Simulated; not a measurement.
Al on the W site in bcc W. Calculation: PBE, PAW (plane waves to 420 eV).

Input:

Input:
```yaml
crystal:
  lattice:
    - [9.55286799, 0.0, 0.0]
    - [0.0, 9.55286799, 0.0]
    - [0.0, 0.0, 9.55286799]
  atoms:
    - { symbol: Al, position: [0.0, 0.0, 0.0] }
    - { symbol: W, position: [0.1680882402, 0.1680882402, 0.1680882402] }
    - { symbol: W, position: [0.0, 0.0, 0.3306683073] }
    - { symbol: W, position: [0.1665897428, 0.1665897428, 0.5] }
    - { symbol: W, position: [0.0, 0.0, 0.6693316927] }
    - { symbol: W, position: [0.1680882402, 0.1680882402, 0.8319117598] }
    - { symbol: W, position: [0.0, 0.3306683073, 0.0] }
    - { symbol: W, position: [0.1665897428, 0.5, 0.1665897428] }
    - { symbol: W, position: [0.0, 0.3334731129, 0.3334731129] }
    - { symbol: W, position: [0.1664773349, 0.5, 0.5] }
    - { symbol: W, position: [0.0, 0.3334731129, 0.6665268871] }
    - { symbol: W, position: [0.1665897428, 0.5, 0.8334102572] }
    - { symbol: W, position: [0.0, 0.6693316927, 0.0] }
    - { symbol: W, position: [0.1680882402, 0.8319117598, 0.1680882402] }
    - { symbol: W, position: [0.0, 0.6665268871, 0.3334731129] }
    - { symbol: W, position: [0.1665897428, 0.8334102572, 0.5] }
    - { symbol: W, position: [0.0, 0.6665268871, 0.6665268871] }
    - { symbol: W, position: [0.1680882402, 0.8319117598, 0.8319117598] }
    - { symbol: W, position: [0.3306683073, 0.0, 0.0] }
    - { symbol: W, position: [0.5, 0.1665897428, 0.1665897428] }
    - { symbol: W, position: [0.3334731129, 0.0, 0.3334731129] }
    - { symbol: W, position: [0.5, 0.1664773349, 0.5] }
    - { symbol: W, position: [0.3334731129, 0.0, 0.6665268871] }
    - { symbol: W, position: [0.5, 0.1665897428, 0.8334102572] }
    - { symbol: W, position: [0.3334731129, 0.3334731129, 0.0] }
    - { symbol: W, position: [0.5, 0.5, 0.1664773349] }
    - { symbol: W, position: [0.3332711079, 0.3332711079, 0.3332711079] }
    - { symbol: W, position: [0.5, 0.5, 0.5] }
    - { symbol: W, position: [0.3332711079, 0.3332711079, 0.6667288921] }
    - { symbol: W, position: [0.5, 0.5, 0.8335226651] }
    - { symbol: W, position: [0.3334731129, 0.6665268871, 0.0] }
    - { symbol: W, position: [0.5, 0.8334102572, 0.1665897428] }
    - { symbol: W, position: [0.3332711079, 0.6667288921, 0.3332711079] }
    - { symbol: W, position: [0.5, 0.8335226651, 0.5] }
    - { symbol: W, position: [0.3332711079, 0.6667288921, 0.6667288921] }
    - { symbol: W, position: [0.5, 0.8334102572, 0.8334102572] }
    - { symbol: W, position: [0.6693316927, 0.0, 0.0] }
    - { symbol: W, position: [0.8319117598, 0.1680882402, 0.1680882402] }
    - { symbol: W, position: [0.6665268871, 0.0, 0.3334731129] }
    - { symbol: W, position: [0.8334102572, 0.1665897428, 0.5] }
    - { symbol: W, position: [0.6665268871, 0.0, 0.6665268871] }
    - { symbol: W, position: [0.8319117598, 0.1680882402, 0.8319117598] }
    - { symbol: W, position: [0.6665268871, 0.3334731129, 0.0] }
    - { symbol: W, position: [0.8334102572, 0.5, 0.1665897428] }
    - { symbol: W, position: [0.6667288921, 0.3332711079, 0.3332711079] }
    - { symbol: W, position: [0.8335226651, 0.5, 0.5] }
    - { symbol: W, position: [0.6667288921, 0.3332711079, 0.6667288921] }
    - { symbol: W, position: [0.8334102572, 0.5, 0.8334102572] }
    - { symbol: W, position: [0.6665268871, 0.6665268871, 0.0] }
    - { symbol: W, position: [0.8319117598, 0.8319117598, 0.1680882402] }
    - { symbol: W, position: [0.6667288921, 0.6667288921, 0.3332711079] }
    - { symbol: W, position: [0.8334102572, 0.8334102572, 0.5] }
    - { symbol: W, position: [0.6667288921, 0.6667288921, 0.6667288921] }
    - { symbol: W, position: [0.8319117598, 0.8319117598, 0.8319117598] }
  host:
    repeats: [3, 3, 3]
    atoms:
      - { symbol: W, position: [0.0, 0.0, 0.0] }
      - { symbol: W, position: [0.5, 0.5, 0.5] }
basis:
  ecutwfc: 420
  ecutrho_ratio: 4
  xc_grid: 2
kpoints:
  mp_grid: { grid: [4, 4, 4], shift: [0.5, 0.5, 0.5] }
hamiltonian:
  xc: pbe
  dispersion: none
  pseudopotentials: { kind: paw }
scf:
  n_extra_bands: 84
  occupations: { method: fermi_dirac, width: 0.05 }
checkpoint:
  read: qp0m0.run
  write: qp0m0.mesh.run
  write_every: 1000
  write_wavefunctions: false
output:
  forces: true
  eigenvalues: true
  eigenstates:
    kpoints:
      - [0.0, 0.0, 0.0]
    e_range: [-1.0, 1.0]
    localisation: true
```

Log, shortened and rounded:

```
WARN dft: RAYON_NUM_THREADS=4 ignored (pool sized by the plan → 4); use --threads N
Pseudopotentials: kind: paw
Pseudopotential: Al, paw, valence charge 3
Pseudopotential: W, paw, valence charge 14
Functional definition: PBE
Crystal: 54 atoms, lattice volume = 871.769 Å³
Basis set: ecut = 420 eV, 17071 PW (Γ), exchange–correlation on 128×128×128 points (8 copies of the dense FFT grid, shifted against one another)
Bands: 457, of which v1, the nominal top of the filled ones, is band 373 counted from 1 (372 counted from 0)
Symmetry: 48 space group operations
Space group: Pm-3m (ITA 221), of the structure as read, at distance tolerance 9.6e-5 Å
k-points: 4 of 64
Initial density: read from a saved state, or passed on in memory by an earlier SCF of this step, an earlier step, the calling program or the single point that …
Stability of the state it starts from, as read at its close in the unpolarized treatment …
Initial wavefunctions: pseudopotential atomic-orbital guess
Eigensolver: davidson
Functional: x = pbe(κ = 0.804, μ = 0.219515), c = pbe(β = 0.066725)
iter 1 solved again at ethr=4.24e-9 eV; its pass at ethr=3.10e-3 eV (dr2=3.16e-5 eV) is discarded
SCF iter   1: F=—  HF=-550933.182090 eV  |F-HF|=—  |Δ(HF+E_count)|=         —  Δρ=9.51e-8  dr2=2.57e-10  ethr=4.24e-9  ⟨swp⟩=4.5  Hψ=12899  notcnv=0
all-band conjugate gradients solve this SCF's bands
preconditioner: auto → Kerker (q_TF=auto, 2.658 Å⁻¹)
SCF iter   2: F=-550933.182118 eV  HF=-550933.182118 eV  |F-HF|=0.00e0  |Δ(HF+E_count)|=   2.74e-5  Δρ=5.94e-8  dr2=8.87e-11  ethr=1.00e-12  ⟨swp⟩=7.8  Hψ=5981  notcnv=0
SCF 1 converged in 2 iterations: F = -550933.182118 eV  dr2 = 8.87e-11
NSCF: frozen V_eff on 1 k-points
SCF converged after 2 iterations
Free energy (F): -550933.182118 eV
Harris-Foulkes:  -550933.182118 eV  (|F-HF|=0.00e0)
Internal energy: -550932.952033 eV  (E = F + TS)
E sigma→0 (E₀):  -550933.067075 eV
Entropy (-TS):   -0.230084 eV (-4.261 meV/atom)
Fermi energy:    21.894077 eV
--- Per-component energies (eV) ---
  E_band       = -4790.173556
  E_kinetic    = 23843.606401
  E_local      = -33755.153048  (includes V_loc(G=0)·N_el)
  E_nonlocal   = 25.382719
  E_hartree    = 12196.484097
  E_xc         = -14180.421797
  E_vxc        = -12675.360622  (∫ρ·V_xc dr)
  E_paw        = -454274.072140  (= ΣΔE_a)
  E_vpaw       = -6621.613688  (= ΣTr[D̂ρ^β])
  E_aug_tail   = -0.003357  (compensation charges beyond the density's cutoff)
  E_ewald      = -84788.774909
  E_smearing   = -0.230084  (= −TS)
  E_closure    = 0.000000  (closes the sum)
  Σ components = -550933.182118   (vs F -550933.182118, Δ=0.00e0)
  [band-id]    e_kinetic+e_local+e_nonlocal+2·e_hartree+e_vxc+e_vpaw+e_augmentation_tail = -4790.173401   (vs E_band -4790.173556, Δ=1.55e-4)
--- Forces (eV/Å), atoms counted from 1 ---
  atom   1  Al     0.00000000     0.00000000    -0.00000000
  atom   2  W     -0.00432465    -0.00432465    -0.00432465
  atom   3  W     -0.00000000     0.00000000    -0.00955062
  atom   4  W      0.00263995     0.00263995    -0.00000000
  atom   5  W      0.00000000     0.00000000     0.00955062
  atom   6  W     -0.00432465    -0.00432465     0.00432465
  atom   7  W     -0.00000000    -0.00955062     0.00000000
  atom   8  W      0.00263995     0.00000000     0.00263995
  atom   9  W      0.00000000     0.00134404     0.00134404
  atom  10  W     -0.00185987     0.00000000     0.00000000
  atom  11  W      0.00000000     0.00134404    -0.00134404
  atom  12  W      0.00263995     0.00000000    -0.00263995
  atom  13  W      0.00000000     0.00955062     0.00000000
  atom  14  W     -0.00432465     0.00432465    -0.00432465
  atom  15  W     -0.00000000    -0.00134404     0.00134404
  atom  16  W      0.00263995    -0.00263995     0.00000000
  atom  17  W     -0.00000000    -0.00134404    -0.00134404
  atom  18  W     -0.00432465     0.00432465     0.00432465
  atom  19  W     -0.00955062     0.00000000     0.00000000
  atom  20  W     -0.00000000     0.00263995     0.00263995
  atom  21  W      0.00134404    -0.00000000     0.00134404
  atom  22  W     -0.00000000    -0.00185987     0.00000000
  atom  23  W      0.00134404    -0.00000000    -0.00134404
  atom  24  W     -0.00000000     0.00263995    -0.00263995
  atom  25  W      0.00134404     0.00134404     0.00000000
  atom  26  W     -0.00000000     0.00000000    -0.00185987
  atom  27  W     -0.00003172    -0.00003172    -0.00003172
  atom  28  W      0.00000000     0.00000000     0.00000000
  atom  29  W     -0.00003172    -0.00003172     0.00003172
  atom  30  W     -0.00000000    -0.00000000     0.00185987
  atom  31  W      0.00134404    -0.00134404    -0.00000000
  atom  32  W      0.00000000    -0.00263995     0.00263995
  atom  33  W     -0.00003172     0.00003172    -0.00003172
  atom  34  W      0.00000000     0.00185987     0.00000000
  atom  35  W     -0.00003172     0.00003172     0.00003172
  atom  36  W      0.00000000    -0.00263995    -0.00263995
  atom  37  W      0.00955062    -0.00000000    -0.00000000
  atom  38  W      0.00432465    -0.00432465    -0.00432465
  atom  39  W     -0.00134404     0.00000000     0.00134404
  atom  40  W     -0.00263995     0.00263995     0.00000000
  atom  41  W     -0.00134404     0.00000000    -0.00134404
  atom  42  W      0.00432465    -0.00432465     0.00432465
  atom  43  W     -0.00134404     0.00134404     0.00000000
  atom  44  W     -0.00263995    -0.00000000     0.00263995
  atom  45  W      0.00003172    -0.00003172    -0.00003172
  atom  46  W      0.00185987    -0.00000000     0.00000000
  atom  47  W      0.00003172    -0.00003172     0.00003172
  atom  48  W     -0.00263995    -0.00000000    -0.00263995
  atom  49  W     -0.00134404    -0.00134404    -0.00000000
  atom  50  W      0.00432465     0.00432465    -0.00432465
  atom  51  W      0.00003172     0.00003172    -0.00003172
  atom  52  W     -0.00263995    -0.00263995     0.00000000
  atom  53  W      0.00003172     0.00003172     0.00003172
  atom  54  W      0.00432465     0.00432465     0.00432465
  max |Σ_I F_I| component: 1.56e-17 eV/Å
--- Band table (eV) ---
  k-point 0: bands = [bands 362 to 383 of 457] ["20.7344", "20.7889", "20.8916", "20.8916", "21.1443", "21.1443", "21.2080", "21.2755", "21.4713", "21.4713", "21.8943", "21.9241", "21.9569", "21.9569", "22.0015", "22.0015", "22.0484", "22.0660", "22.0660", "22.1795", "22.1795", "22.2056"]
  k-point 1: bands = [bands 362 to 383 of 457] ["21.1219", "21.1255", "21.1446", "21.1843", "21.1976", "21.2285", "21.2620", "21.3347", "21.3778", "21.4505", "21.6171", "21.7088", "21.7758", "21.9315", "21.9914", "22.0994", "22.1013", "22.2227", "22.3098", "22.3583", "22.3759", "22.4566"]
  k-point 2: bands = [bands 362 to 383 of 457] ["20.9120", "20.9367", "20.9483", "20.9779", "21.1471", "21.2198", "21.2475", "21.6444", "21.8906", "21.8958", "21.9617", "21.9764", "22.0076", "22.0557", "22.1167", "22.2076", "22.2675", "22.4436", "22.5161", "22.5805", "22.6626", "22.7194"]
  k-point 3: bands = [bands 362 to 383 of 457] ["21.1464", "21.1464", "21.2092", "21.5297", "21.5668", "21.5668", "21.6514", "21.6829", "21.6829", "21.7032", "21.7911", "21.7911", "22.0879", "22.1694", "22.2555", "22.2555", "22.3126", "22.4187", "22.4187", "22.5607", "22.6245", "22.6588"]
```
